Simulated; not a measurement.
Surface energy of the (221) surface of bcc Na in its 1x1 cell, outermost plane spacing 0.70 Å in the ideal cut, worked from total energies, which count from the potentials' own zero.

Method: PBE (plane waves to 420 eV, PAW).

Slab: 15 atoms, 9.8 Å thick at the start (thin: gaps and levels are the slab's own); k 7x5x1, smearing 0.1 eV, dipole-corrected; all atoms relaxed; held to the part of the start's symmetry that mesh and held atoms allow; no spin, no spin-orbit, no U.

```
quantity                                             value
------------------------------------------  --------------
slab, Na15                                  -22294.6451 eV
bulk cell, Na, on the slab's in-plane mesh   -1486.4162 eV
area of one face                                 52.920 Å²
```

**Question.** What surface energy follows, as the mean over the slab's two faces?

**Answer.** the slab holds N = 15 bulk cells, so E(slab) − N·E(bulk) = 1.597 eV. Divided by 2A = 105.84 Å² this is 15.1 meV/Å², and with 1 eV/Å² = 16.02 J/m², γ = 0.24 J/m².
